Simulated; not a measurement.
CsCl-type FeAl, treated with RPBE (plane waves, PAW).

Settings: plane-wave cutoff 520 eV, 18×18×18 k mesh, Fermi–Dirac smearing 0.05 eV, no spin polarisation, scalar-relativistic PAW data made under PBE.

Pressure at four volumes; x = ln(V/12.081 Å³). One pressure is withheld.

```json
[
 {"V (Å³/atom)": "11.356", "x": "-0.0619", "P (GPa)": "?"},
 {"V (Å³/atom)": "11.597", "x": "-0.0409", "P (GPa)": "7.56"},
 {"V (Å³/atom)": "12.081", "x": "0.0000", "P (GPa)": "0.01"},
 {"V (Å³/atom)": "12.805", "x": "0.0582", "P (GPa)": "-8.73"}
]
```

Q: Pass a parabola P(x) through the three rows shown, estimate the bulk modulus and its pressure derivative near zero pressure, and predict the withheld pressure.

A: Slopes between the rows: (0.01 − (7.56))/(0.0000 − (-0.0409)) = -184.60 and (-8.73 − (0.01))/(0.0582 − (0.0000)) = -150.17 GPa. Their difference over the span 0.0991 is c = 34.43/0.0991 = 347.4 GPa, so P(x) = 7.56 + (-184.60)(x − (-0.0409)) + 347.4 (x − (-0.0409))(x − (0.0000)). At the middle row B = −dP/dx = −[-184.60 + 347.4 × 0.0409] = 170.4 GPa, and B′ = dB/dP = 2c/B = 4.1. At x = -0.0619 the parabola gives 11.89 GPa; the run gives 11.98 GPa. The Birch–Murnaghan fit to the energies at all volumes has B0 = 170 GPa and B′ = 4.2.

Measured, for comparison: bulk modulus 152 GPa (room temperature, no zero-point or thermal correction; as tabulated in Yamada et al. (2019), arXiv:1910.09660). Computed (rounded) less measured: bulk modulus +12 %.

The program is a code for electronic structure.
